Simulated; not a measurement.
Take AlAs in the zinc blende structure (space group F-43m, No. 216) as the base.

```
AlAs
1.0
    0.00000     2.86422     2.86422
    2.86422     0.00000     2.86422
    2.86422     2.86422     0.00000
As Al
1 1
Cartesian
  4.29633   4.29633   4.29633
  0.00000   0.00000   0.00000
```

Cartesian axes are those of the cell as printed.

Computed with Kohn–Sham DFT with the PBE functional, run with PAW and 420 eV plane waves, without spin-orbit coupling.

Before the change:

* **Band gap**: 1.50 eV
* **Valence-band top at Γ**: 0.00, 0.00, 0.00 eV
* **Smallest direct gap**: 1.78 eV

The change: a free-standing slab of 4 layers (8 atoms, 2 a layer) is cut normal to [110], with 15 Å of vacuum and the in-plane cell held at bulk.

**Question.** Predict the new gap character, excess energy per area of both faces, band gap, valence-band top at Γ and smallest direct gap.

**Answer.** The gap character is indirect, Γ → Γ–X (83 % along); the excess energy per area of both faces (slab less bulk energy over the cell's area: twice a surface energy) comes out as 1.40 J/m²; the band gap shrinks by 0.298 eV, from 1.50 eV to 1.21 eV; the valence-band top at Γ (three highest levels, from the VBM) becomes 0.00, -0.41, -0.44 eV (base: 0.00, 0.00, 0.00 eV); the smallest direct gap falls by 0.10 eV (1.78 eV → 1.68 eV).

Slab and bulk use different k-meshes, which limits the precision of the excess energy. No phonon test of stability was made. Labels are those of the standard path for the cell's own space group.
